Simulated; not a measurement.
Input and output of a relaxation of the atoms for GeMo3 (cubic A15 structure, Pm-3n, lowered to Pmm2 at the start by moving one atom; 8 atoms in the cell).

Level of theory: LDA (PW92), default PAW files made with PBE (plane waves).

The change in words: one atom moved by 0.15 angstrom; relax: default → atoms; relax.f_tol: default → 0.001 eV/Å. Reference geometry:
```
CELL_PARAMETERS angstrom
      4.95478     0.00000     0.00000
      0.00000     4.95478     0.00000
      0.00000     0.00000     4.95478
ATOMIC_POSITIONS crystal
  Ge 0.00000 0.00000 0.00000
  Ge 0.50000 0.50000 0.50000
  Mo 0.25000 0.00000 0.50000
  Mo 0.75000 0.00000 0.50000
  Mo 0.50000 0.75000 0.00000
  Mo 0.50000 0.25000 0.00000
  Mo 0.00000 0.50000 0.75000
  Mo 0.00000 0.50000 0.25000
```

Reference input (self-consistent single point, DFT, LDA (PW92), plane waves, default PAW files made with PBE): basis.ecutwfc = 30.9 Ry; kpoints.mp_grid.grid = 7 7 7; hamiltonian.xc = lda; hamiltonian.pseudopotentials = {kind: paw} (the program's default PAW files); scf.occupations.method = fermi_dirac; scf.occupations.width = 0.0073 Ry. This run's input differs from it in these lines:

```diff
@@ -6,3 +6,3 @@
   atoms:
-    - { symbol: Ge, position: [0.00000000, 0.00000000, 0.00000000] }
+    - { symbol: Ge, position: [0.00000000, 0.00000000, 0.03027400] }
     - { symbol: Ge, position: [0.50000000, 0.50000000, 0.50000000] }
@@ -27,2 +27,4 @@
     width: 0.0073 Ry
+relax:
+  f_tol: 0.001
 output:
```

Output, abridged:

```
   [... SCF lines of the steps left out ...]
relax step   1: F+E_penalty+E_count = -37490.00192715 eV  Δ(F+E_penalty+E_count) = +0.000e0 eV  max|allowed force component| = 1.392e0 eV/Å  Δτ_max = 0.0000 Å  (7 SCF iters, dr2 threshold 1.00e-7 eV, accepted)
relax step   2: F+E_penalty+E_count = -37490.09523985 eV  Δ(F+E_penalty+E_count) = -9.331e-2 eV  max|allowed force component| = 2.663e-1 eV/Å  Δτ_max = 0.1347 Å  (6 SCF iters, dr2 threshold 1.00e-4 eV, accepted)
relax step   3: F+E_penalty+E_count = -37490.10447584 eV  Δ(F+E_penalty+E_count) = -9.236e-3 eV  max|allowed force component| = 3.771e-3 eV/Å  Δτ_max = 0.0230 Å  (6 SCF iters, dr2 threshold 4.43e-6 eV, accepted)
relax step   4: F+E_penalty+E_count = -37490.10447584 eV  Δ(F+E_penalty+E_count) = -8.280e-9 eV  max|allowed force component| = 3.714e-3 eV/Å  Δτ_max = 0.0000 Å  (8 SCF iters, accepted)
relax step   5: F+E_penalty+E_count = -37490.10447745 eV  Δ(F+E_penalty+E_count) = -1.603e-6 eV  max|allowed force component| = 4.768e-5 eV/Å  Δτ_max = 0.0004 Å  (6 SCF iters, accepted)
the relaxation is at rest under the 4 symmetry operations that the run kept from its start: a minimum is not shown …
Free energy (F): -37490.104477 eV
Internal energy: -37489.976965 eV  (E = F + TS)
E sigma→0 (E₀):  -37490.040721 eV
Entropy (-TS):   -0.127512 eV (-15.939 meV/atom)
Fermi energy:    19.787099 eV
--- Forces (eV/Å), atoms counted from 1 ---
  atom   1  Ge     0.00000000     0.00000000     0.00004298
  atom   2  Ge     0.00000000     0.00000000     0.00002077
  atom   3  Mo    -0.00004768     0.00000000    -0.00000854
  atom   4  Mo     0.00004768     0.00000000    -0.00000854
  atom   5  Mo     0.00000000     0.00001001    -0.00001872
   [... lines left out ...]
    - { symbol: Mo, position: [0.749999562373076, 0.0, 0.5037842069627502] }
    - { symbol: Mo, position: [0.5, 0.7499998860192355, 0.0037846301307303894] }
    - { symbol: Mo, position: [0.5, 0.25000011398076455, 0.0037846301307303894] }
    - { symbol: Mo, position: [1.0940971874487912e-20, 0.5, 0.7537843225366677] }
    - { symbol: Mo, position: [1.0940971874487912e-20, 0.5, 0.2537847568477476] }
```

The run converged.  The full log also holds: “iter 4 did not close the SCF: its close was put off for the readings that it lacked (scf_convergence_deferred on its scf_iter line)”. The full log also holds: “iter 5 did not close the SCF: its close was put off for the readings that it lacked (scf_convergence_deferred on its scf_iter line)”.

Summary of the result:
```
Property                                                 Result
-----------------------------------------------  --------------
Free energy E − TS (on the zero of these files)  -37490.1045 eV
Fermi level (on the code's own zero)                   19.79 eV
Pressure                                             -11.48 GPa
Relaxation steps                                              5
```

The starting cell comes from a database of computed structures (which also holds hypothetical and non-ambient phases and stackings), without a prior relaxation at this level. Its lattice was rescaled by up to half a per cent. For this run, on top of that: one atom moved by 0.15 angstrom. Spin polarisation is off. The relaxation keeps the symmetry of its start, so its end need not be a minimum. The program's pressure includes its estimate of the finite-basis (Pulay) stress.

Cost on one core of a shared machine: roughly 4 min.

Keys are those of the program.
